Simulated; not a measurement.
**V3Si, response to strain**

Take V$_{3}$Si in the A15 (Cr3Si type) structure (space group Pm-3n, No. 223; a = 4.701 Å) as the base. Axes: x, y, z lie along the cube axes.

Strains are applied to the cell and any free atomic positions relax; under biaxial strain the out-of-plane vector relaxes too.

Levels (PAW): PBE (420 eV, no spin-orbit coupling); PBEsol (420 eV, without spin-orbit coupling).

The base cell above is that of PBE; each level relaxes its own structures.

Notes on the quantities. energy relative to the base: free energy F.

```json
[
 {"case": "biaxial strain −1.79 %, plane normal [001], relaxed out of plane", "energy relative to the base, PBE": "+6.0 meV/atom", "energy relative to the base, PBEsol": "+5.5 meV/atom"},
 {"case": "biaxial strain −1.25 %, plane normal [110], relaxed out of plane", "energy relative to the base, PBE": "+3.6 meV/atom", "energy relative to the base, PBEsol": "+3.8 meV/atom"},
 {"case": "isotropic strain −3.53 %", "energy relative to the base, PBE": "+97 meV/atom", "energy relative to the base, PBEsol": "+101 meV/atom"},
 {"case": "isotropic strain +4.11 %", "energy relative to the base, PBE": "+105 meV/atom", "energy relative to the base, PBEsol": "+109 meV/atom"},
 {"case": "uniaxial strain ε_zz = −1.10 %", "energy relative to the base, PBE": "+1.2 meV/atom", "energy relative to the base, PBEsol": "+1.2 meV/atom"},
 {"case": "strain tensor (xx, yy, zz, yz, xz, xy) = (+1.62, −0.72, +0.35, +0.04, +0.12, +0.09) %", "energy relative to the base, PBE": "+2.1 meV/atom", "energy relative to the base, PBEsol": "+1.9 meV/atom"},
 {"case": "strain tensor (xx, yy, zz, yz, xz, xy) = (−0.99, +0.11, +0.01, +0.96, +0.28, −0.12) %", "energy relative to the base, PBE": "+2.1 meV/atom", "energy relative to the base, PBEsol": "+2.2 meV/atom"},
 {"case": "tensor shear ε_yz = −0.51 %", "energy relative to the base, PBE": "+0.3 meV/atom", "energy relative to the base, PBEsol": "+0.3 meV/atom"}
]
```

The two levels differ by at most about 4.7 meV/atom. Near ties aside, they put the cases in the same order.

Without a gap, meshes like the base's 10×10×10 leave anisotropic stresses uncertain by several tenths of a GPa, and small strain energies with them. No phonon test of stability was made. Seeded moments were not kept for the base. The final runs are not spin-polarised.
